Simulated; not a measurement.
Start from BeS in the zinc blende structure (space group F-43m, No. 216).

```yaml
crystal:
  lattice:
    - [0.00000, 2.41904, 2.41904]
    - [2.41904, 0.00000, 2.41904]
    - [2.41904, 2.41904, 0.00000]
  atoms:
    - { symbol: Be, position: [0.00000, 0.00000, 0.00000] }
    - { symbol: S, position: [0.25000, 0.25000, 0.25000] }
```

Cartesian axes are those of the cell as printed.

Calculations: DFT with PBEsol, PAW potentials and a 420 eV plane-wave cutoff, spin-orbit coupling left out.

One thing is altered: an isotropic linear strain of −3.00 %; the atoms relax in the strained cell.

Question: Predict the stress tensor and what it implies for the stiffness.

Answer: Stress of the strained cell less that of the base (GPa, compression positive):
```
  10.54    0.00    0.00
   0.00   10.54    0.00
   0.00    0.00   10.54
```

Then B = −ΔP/(ΔV/V₀) with ΔV/V₀ = -0.0873 gives secant stiffness values (nonlinear terms included at this strain): B ≈ 121 GPa.

As a check, the harmonic strain energy −½ V₀ Δσ:ε is 42 meV/atom; the computed energy rise is 38 meV/atom.

No phonon test of stability was made.
